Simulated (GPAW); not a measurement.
## GPAW run on a sheet of Br (2 atoms in the cell): self-consistent single point

Method of the run: LDA (Perdew-Wang 92), LCAO dzp, GPAW PAW datasets LDA (gpaw-data 1.0.1) (GPAW).

The input file:

```python
from ase import Atoms
from gpaw import GPAW

atoms = Atoms(['Br', 'Br'],
              cell=[[4.213456, 0.000000, 0.000000],
                    [-2.106728, 3.648960, 0.000000],
                    [0.000000, 0.000000, 14.000000]],
              scaled_positions=[[0.000000, 0.000000, 0.500000],
                                [0.666667, 0.333333, 0.500000]],
              pbc=True)

calc = GPAW(mode='lcao',
            h=0.2,
            basis='dzp',
            xc='LDA',
            kpts=(5, 5, 1),
            occupations={'name': 'methfessel-paxton', 'width': 0.05, 'order': 0},
            convergence={'forces': 0.001},
            symmetry={'symmorphic': False, 'tolerance': 0.0005},
            maxiter=150)

atoms.calc = calc

energy = atoms.get_potential_energy()
print('Energy (eV):', round(energy, 6))
forces = atoms.get_forces()
print('Forces (eV/Ang):')
print(forces.round(5))
```

Output (repeated stretches shortened):

```
Input parameters:
  basis: dzp
  convergence: {forces: 0.001}
  h: 0.2
  kpts: [5 5 1]
  maxiter: 150
  mode: lcao
  occupations: {name: methfessel-paxton,
                order: 0,
                width: 0.05}
  symmetry: {symmorphic: False,
             tolerance: 0.0005}

species:
  Br:
    name: Bromine
    Z: 35.0
    valence: 7
    core: 28
    charge: 0.0
    file: Br.LDA.gz

    # LCAO basis set for Br:
    #   Name: dzp
    #   File: Br.dzp.basis.gz
    #   Number of radial functions: 5
    #   Number of spherical harmonics: 13
    #     l=0, rc=5.3594 Bohr: 4s-sz confined orbital
    #     l=1, rc=6.8125 Bohr: 4p-sz confined orbital
    #     l=0, rc=2.9375 Bohr: 4s-dz split-valence wave
    #     l=1, rc=3.8906 Bohr: 4p-dz split-valence wave
    #     l=2, rc=6.8125 Bohr: d-type Gaussian polarization
    #   Number of RI-basis functions 0

Reference energy: -141625.088777  # eV

Spin-paired calculation

site-packages/gpaw/utilities/gpts.py:44: UserWarning: Initial realspace grid (20,20,68) inconsistent with symmetries.
site-packages/gpaw/utilities/gpts.py:71: UserWarning: Using symmetrized grid: (21,21,70).

  warnings.warn('Using symmetrized grid: ({},{},{}).\n'.format(*N_c))
Convergence criteria:
 Maximum [total energy] change in last 3 cyles: 0.0005 eV / valence electron
 Maximum integral of absolute [dens]ity change: 0.0001 electrons / valence electron
 Maximum integral of absolute [eigenst]ate change: 4e-08 eV^2 / valence electron
 Maximum change in the atomic [forces] across last 2 cycles: 0.001 eV/Ang OR
Maximum error relative to the maximum force is below inf
 Maximum number of scf [iter]ations: 150

Symmetries present (total): 24
Symmetries with fractional translations: 12
25 k-points: 5 x 5 x 1 Monkhorst-Pack grid
5 k-points in the irreducible part of the Brillouin zone
       k-points in crystal coordinates                weights
   0:     0.00000000    0.00000000    0.00000000          1/25
   1:     0.20000000    0.00000000    0.00000000          6/25
   2:     0.40000000   -0.20000000    0.00000000          6/25
   3:     0.40000000    0.00000000    0.00000000          6/25
   4:     0.40000000    0.40000000    0.00000000          6/25

Wave functions: LCAO
  Diagonalizer: Serial LAPACK
  Atomic Correction: dense with blas
  Data-type: complex

Occupation numbers: Methfessel-Paxton:
  width: 0.0500  # eV
  order: 0

Eigensolver
   LCAO using direct dense diagonalizer

Densities:
  Coarse grid: 21*21*70 grid
  Fine grid: 42*42*140 grid
  Total Charge: 0.000000

Density mixing:
  Method: separate
  Backend: pulay
  Linear mixing parameter: 0.05
  old densities: 5
  Damping of long wavelength oscillations: 50

Hamiltonian:
  XC and Coulomb potentials evaluated on a 42*42*140 grid
  Interpolation: tri-quintic (5. degree polynomial)
  Poisson solver: FastPoissonSolver using
    Stencil: 8*3+1=25 point O(h^6) finite-difference Laplacian
    FFT axes: [np.int64(0), np.int64(1), np.int64(2)]
    FST axes: []

Number of atoms: 2
Number of atomic orbitals: 26
Number of bands in calculation: 8
Number of valence electrons: 14
Bands to converge: occupied

Density initialized from atomic densities

       Br    Br

Atomic positions and initial magnetic moments

Positions:
   0 Br     0.000000    0.000000    7.000000    ( 0.0000,  0.0000,  0.0000)
   1 Br     2.106730    1.216319    7.000000    ( 0.0000,  0.0000,  0.0000)

Unit cell:
           periodic     x           y           z      points  spacing
  1. axis:    yes    4.213456    0.000000    0.000000    21     0.1738
  2. axis:    yes   -2.106728    3.648960    0.000000    21     0.1738
  3. axis:    yes    0.000000    0.000000   14.000000    70     0.2000

  Lengths:   4.213456   4.213456  14.000000
  Angles:   90.000000  90.000000 120.000000

Effective grid spacing dv^(1/3) = 0.1910

     iter     time        total  log10-change:
                         energy   eigst   dens  force
iter:   1 --:--:--    -1.754546        c
iter:   2 --:--:--    -1.724285        c -1.19
iter:   3 --:--:--    -1.503553        c -1.22
iter:   4 --:--:--    -1.498402        c -1.99
iter:   5 --:--:--    -1.498237c       c -2.71
iter:   6 --:--:--    -1.498219c       c -3.12
iter:   7 --:--:--    -1.498219c       c -4.48c
iter:   8 --:--:--    -1.498219c       c -4.38c -16.05c

Converged after 8 iterations.

Dipole moment: (0.629593, -1.808541, 0.000000) |e|*Ang

Energy contributions relative to reference atoms: (reference = -141625.088777)

Kinetic:        +40.975215
Potential:      -32.908988
External:        +0.000000
XC:              -9.476330
Entropy (-ST):   -0.004240
Local:           -0.085996
SIC:             +0.000000
--------------------------
Free energy:     -1.500339
Extrapolated:    -1.498219

Showing only first 2 kpts
 Kpt  Band  Eigenvalues  Occupancy
  0     5     -3.90085    2.00000
  0     6     -3.90019    2.00000
  0     7     -3.19945    2.00000

  1     5     -3.79634    2.00000
  1     6     -3.75900    2.00000
  1     7     -2.97379    1.66666

Fermi level: -2.93958

No gap
No difference between direct/indirect transitions
Energy (eV): -1.498219

Forces in eV/Ang:
  0 Br    0.00000    0.00000    0.00000
  1 Br    0.00000    0.00000    0.00000
```

The run converged in 8 iterations.

The starting cell was generated: these elements placed on a structure prototype, without a prior relaxation; it need not be a known phase or ordering of this composition. Its lattice was rescaled in the plane by a random factor within 2.5 % of one. Values carry the incompleteness of an atom-centred basis.
